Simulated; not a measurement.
# Soft norm-conserving against PAW potentials on plane waves: slightly displaced diamond-structure Ge, 216 atoms, density 0.99 of the crystal's

Ge216, 216 atoms, zone centre alone, PBE, one geometry. The atoms lie close to their crystal sites, so the forces themselves are small (9.9 meV/Å rms); this doesn't test a disordered network. Rule: soft norm-conserving files less default PAW files on plane waves, one geometry: forces and gaps compare, total energies do not. Scalar-relativistic, no spin-orbit coupling.

```json
[
 {"pair": "plane waves against plane waves, default PAW", "free energy, first less second (meV/atom)": "not comparable", "force difference, rms (meV/Å)": "0.065", "largest (meV/Å)": "0.18", "gaps (eV)": "not resolved / not resolved", "cost of the first against the second (rough)": "0.2"}
]
```
